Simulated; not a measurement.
The (10-10) face of bulk hexagonal BN (AA') can be cut between different planes. Symmetric, stoichiometric slabs relaxed in the 1x1 cell (16.6 Å²): top plane B + N, 0.72 Å over the next in the ideal cut; top plane B + N, 1.45 Å over the next in the ideal cut.

Calculation: PBE with D3(BJ) dispersion (plane waves to 420 eV, PAW), without spin polarisation. The dangling bonds of these bare edges can carry moments, which would lower the surface energies.

### Question
Put the candidates in order of surface energy, lowest first, for PBE with D3(BJ) dispersion.

### Answer
the cut with an outer spacing of 0.72 Å (5.99 J/m²), the cut with an outer spacing of 1.45 Å (8.98 J/m²)
